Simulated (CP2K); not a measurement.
Checking a run of CP2K on K3BrCl2 (P1, 6 atoms in the cell). The aim is a self-consistent single point with DFT PBEsol, GPW, DZVP-MOLOPT-PBE-GTH basis, GTH-PBE potentials (POTENTIAL_UZH).

Cell that was meant: a = 4.5216 Å, b = 4.5216 Å, c = 11.0913 Å, α = 90.00°, β = 90.00°, γ = 120.00°.

Part of the input:

```
        BETA 1
      &END MIXING
    &END SCF
    &XC
      &XC_FUNCTIONAL
        &PBE
          PARAMETRIZATION PBESOL
```

The program printed (abridged):

```
 GLOBAL| Method name                                                        CP2K
   [... lines left out ...]
 RS_GRID|   Bounds   3            -75      74                Points:         150

   [... 4 blocks of this kind left out ...]

 Number of electrons:                                                         48
 Number of occupied orbitals:                                                 24
 Number of molecular orbitals:                                                33

 Number of orbital functions:                                                 81
 Number of independent orbital functions:                                     81
 SCF WAVEFUNCTION OPTIMIZATION

  Step     Update method      Time    Convergence         Total energy    Change

 *** WARNING in fm/cp_fm_elpa.F:518 :: Setting real_kernel for ELPA failed ***

     1 NoMix/Diag. 0.20E+00      -     0.56779086      -126.6152542916 -1.27E+02

 *** WARNING in fm/cp_fm_elpa.F:518 :: Setting real_kernel for ELPA failed ***

     2 Broy./Diag. 0.20E+00      -     0.10429901      -115.7553107270  1.09E+01

 *** WARNING in fm/cp_fm_elpa.F:518 :: Setting real_kernel for ELPA failed ***

     3 Broy./Diag. 0.20E+00      -     0.46956867      -123.8865398333 -8.13E+00

   [... lines left out ...]

    29 Broy./Diag. 0.20E+00      -     0.00000018      -128.1155012699 -1.03E-06

 *** WARNING in fm/cp_fm_elpa.F:518 :: Setting real_kernel for ELPA failed ***

    30 Broy./Diag. 0.20E+00      -     0.00000025      -128.1155006896  5.80E-07

 *** WARNING in fm/cp_fm_elpa.F:518 :: Setting real_kernel for ELPA failed ***

    31 Broy./Diag. 0.20E+00      -     0.00000017      -128.1154996956  9.94E-07

 *** WARNING in fm/cp_fm_elpa.F:518 :: Setting real_kernel for ELPA failed ***

    32 Broy./Diag. 0.20E+00      -     0.00000009      -128.1154997336 -3.80E-08
  *** SCF run converged in    32 steps ***

  Overlap energy of the core charge distribution:               0.00000000000000
  Self energy of the core charge distribution:               -276.23412142388560
  Core Hamiltonian energy:                                     64.27159084671175
  Hartree energy:                                             105.22618377707140
  Exchange-correlation energy:                                -21.37915293349112

  Total energy:                                              -128.11549973359357

                     Mulliken Population Analysis

 #  Atom  Element  Kind  Atomic population                           Net charge
       1     K        1          8.317085                              0.682915
   [... lines left out ...]
 STRESS|                        x                   y                   z
 STRESS|      x        7.58973094405E+04   5.34790939291E+02  -4.22174460528E+02
 STRESS|      y        5.34790939291E+02   7.68919258179E+04   8.35095213666E+02
 STRESS|      z       -4.22174460528E+02   8.35095213666E+02  -3.96873776258E+04
 STRESS| 1/3 Trace                                             3.77006192108E+04
```

**Question.** Can these results be used? Check the input.

**Answer.** The run is not sound. The fault is a single k-point for a small cell. The zone centre alone samples the bands of a small cell poorly; it suits large supercells. To fix it, use a k-point mesh or a larger supercell. The run converged in 32 iterations without an error; against the sound input the free energy goes up by 530 meV/atom, the pressure goes from -0.03 to 3.77 GPa, the largest force goes from 0.328 to 0.142 eV/Å and the gap on the sampled k-points goes from 4.717 to 4.116 eV. The change in the gap is no measure of the fault: the sound input's shifted mesh leaves out the zone centre, so it can miss a band edge there and give too large a gap. The full log also holds: “WARNING in fm/cp_fm_elpa.F:518 :: Setting real_kernel for ELPA failed”.

The sound input it was made from differs as follows (other fixes are possible):
```diff
+    &KPOINTS
+      SCHEME MACDONALD 5 5 2 0.1 0.1 0
+    &END KPOINTS
```

With that input, the run converged in 29 iterations: free energy E − TS -3489.3807 eV; top of the valence band (on the code's own zero) 0.29 eV; gap on the k-point mesh 4.72 eV; pressure -0.03 GPa; largest force (vector length) 0.328 eV/Å (DFT PBEsol, GPW, DZVP-MOLOPT-PBE-GTH basis, GTH-PBE potentials (POTENTIAL_UZH)).

On the sound input: the starting cell comes from a database of computed structures (which also holds hypothetical and non-ambient phases and stackings), without a prior relaxation at this level. Its atoms were displaced at random from the sites of space group no. 164. Values carry the incompleteness of an atom-centred basis. The potentials were made for another functional than the one used.
